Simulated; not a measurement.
A structure of fcc Pd (0 0 1) on tetragonal BaTiO3 (0 0 1) (film strained to the substrate, started from cuts of the bulks and a machine-learned relaxation; slabs Ba4Ti4O12 and Pd12, which can lie off the formulas) off equilibrium:

```xyz
32
Lattice="3.9857 0.0000 -0.0114 0.0000 3.9857 -0.0118 -0.0864 1.2392 30.4427" Properties=species:S:1:pos:R:3 pbc="T T T"
Ba    -0.1044     3.8480     1.5235
Ti     1.8950     1.8595     3.6221
O      1.9233     1.9053     1.7974
O      1.9609     3.9411     3.7677
O     -0.0313     1.9484     3.7762
Ba    -0.0574     3.8908     5.7847
Ti     1.9618     1.8814     7.8138
O      1.9458     1.9398     5.9501
O      1.9370     3.9863     7.9537
O     -0.0584     1.9872     7.9654
Ba    -0.0253     3.9127     9.9745
Ti     1.9954     1.8992    11.9889
O      1.9450     1.9662    10.1138
O      1.9202     4.0048    12.1260
O     -0.0821     2.0034    12.1389
Ba    -0.0100     3.9264    14.1996
Ti     2.0240     1.9061    16.0927
O      1.9289     1.9950    14.2313
O      1.8752     4.0701    16.2515
O     -0.1407     2.0532    16.2660
Pd     1.2916     4.5836    21.1229
Pd     3.2896     2.5950    21.1229
Pd     3.2770     4.5809    19.2007
Pd     1.2968     2.5764    19.2066
Pd     1.3104     4.6120    25.0137
Pd     3.3024     2.6214    25.0137
Pd     3.2926     4.5993    23.0604
Pd     1.3011     2.6044    23.0735
Pd     1.3433     4.6398    28.8761
Pd     3.3275     2.6549    28.8773
Pd     3.3178     4.6301    26.9548
Pd     1.3209     2.6334    26.9637
```

Method: PBE (plane waves to 420 eV, PAW). Scalar-relativistic, without spin–orbit coupling; the runs are not spin-polarised. Its k-point mesh 8×8×1, Fermi–Dirac width 0.05 eV.

### Question
What forces act on the atoms (eV/Å, in the order given), and what is the pressure?

### Answer
```json
[
 {"atom": "Ba1", "Fx": "-0.007", "Fy": "-0.008", "Fz": "0.673"},
 {"atom": "Ti2", "Fx": "-0.054", "Fy": "-0.045", "Fz": "0.157"},
 {"atom": "O3", "Fx": "0.053", "Fy": "0.046", "Fz": "-0.342"},
 {"atom": "O4", "Fx": "-0.011", "Fy": "0.006", "Fz": "-0.178"},
 {"atom": "O5", "Fx": "-0.002", "Fy": "-0.026", "Fz": "-0.174"},
 {"atom": "Ba6", "Fx": "0.035", "Fy": "0.047", "Fz": "0.150"},
 {"atom": "Ti7", "Fx": "0.035", "Fy": "-0.059", "Fz": "-0.178"},
 {"atom": "O8", "Fx": "-0.025", "Fy": "-0.001", "Fz": "0.064"},
 {"atom": "O9", "Fx": "0.010", "Fy": "0.015", "Fz": "0.018"},
 {"atom": "O10", "Fx": "-0.023", "Fy": "-0.047", "Fz": "0.005"},
 {"atom": "Ba11", "Fx": "-0.035", "Fy": "0.068", "Fz": "-0.003"},
 {"atom": "Ti12", "Fx": "0.087", "Fy": "-0.039", "Fz": "-0.420"},
 {"atom": "O13", "Fx": "-0.020", "Fy": "-0.012", "Fz": "0.233"},
 {"atom": "O14", "Fx": "0.006", "Fy": "0.011", "Fz": "0.066"},
 {"atom": "O15", "Fx": "-0.016", "Fy": "-0.032", "Fz": "0.062"},
 {"atom": "Ba16", "Fx": "-0.100", "Fy": "0.116", "Fz": "-0.377"},
 {"atom": "Ti17", "Fx": "-0.313", "Fy": "0.307", "Fz": "-0.594"},
 {"atom": "O18", "Fx": "0.055", "Fy": "-0.062", "Fz": "0.710"},
 {"atom": "O19", "Fx": "0.052", "Fy": "-0.342", "Fz": "0.372"},
 {"atom": "O20", "Fx": "0.365", "Fy": "-0.031", "Fz": "0.369"},
 {"atom": "Pd21", "Fx": "0.024", "Fy": "0.046", "Fz": "0.077"},
 {"atom": "Pd22", "Fx": "-0.047", "Fy": "-0.016", "Fz": "0.080"},
 {"atom": "Pd23", "Fx": "-0.021", "Fy": "0.019", "Fz": "-0.357"},
 {"atom": "Pd24", "Fx": "-0.047", "Fy": "0.043", "Fz": "-0.154"},
 {"atom": "Pd25", "Fx": "0.007", "Fy": "0.000", "Fz": "-0.010"},
 {"atom": "Pd26", "Fx": "0.003", "Fy": "-0.003", "Fz": "-0.009"},
 {"atom": "Pd27", "Fx": "0.008", "Fy": "-0.003", "Fz": "-0.013"},
 {"atom": "Pd28", "Fx": "-0.006", "Fy": "0.019", "Fz": "-0.026"},
 {"atom": "Pd29", "Fx": "-0.045", "Fy": "0.009", "Fz": "-0.011"},
 {"atom": "Pd30", "Fx": "0.009", "Fy": "-0.040", "Fz": "-0.012"},
 {"atom": "Pd31", "Fx": "0.015", "Fy": "0.013", "Fz": "-0.120"},
 {"atom": "Pd32", "Fx": "0.008", "Fy": "-0.001", "Fz": "-0.057"}
]
```

Pressure: -1.73 GPa.
